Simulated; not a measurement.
Start from CdI2 in the CdI2 type structure (space group P-3m1, No. 164; a = 4.152 Å, c = 6.551 Å; layered, stacked along the Cartesian z axis).

One thing is altered: the layers are restacked (one layer a cell, next layer shifted by a/√3 one way, so that iodine sits directly above iodine across the gap between layers, a hypothetical stacking higher in energy than the start and not the CdCl2 type; start R-3m; a/√3 is a third of the long diagonal of a hexagonal layer's cell, and shifts in brackets are in units of the in-plane vectors) and relaxed.

Levels (PAW): PBEsol-D3(BJ) (420 eV, no spin-orbit coupling); PBEsol+SOC (420 eV, spin-orbit coupling included).

The geometry is relaxed with PBEsol-D3(BJ).

| Item | Value |
|---|---|
| PBEsol-D3(BJ) band gap | 2.17 eV |
| PBEsol-D3(BJ) valence-band top at Γ | 0.00, 0.00, -0.46 eV |
| PBEsol-D3(BJ) width of the top valence band | 0.88 eV |

Task: What does PBEsol+SOC give at this geometry for the band gap, valence-band top at Γ, width of the top valence band and hole mass?

Result: The band gap decreases by 0.34 eV to 1.83 eV; the valence-band top at Γ (three highest Kramers pairs, from the VBM) goes from 0.00, 0.00, -0.46 eV to 0.00, -0.46, -0.49 eV; the width of the top valence band increases by 0.18 eV to 1.06 eV; the hole mass comes out as 2.8 mₑ along c, 0.37 mₑ across (at Γ).

Single points use the geometry relaxed with PBEsol-D3(BJ). Differences between runs with and without spin-orbit coupling are approximate. With I present, leaving out spin-orbit coupling can change the band edges. Masses are band curvatures over ±0.01 Å⁻¹ around the edge. Stability against distortions was not tested.
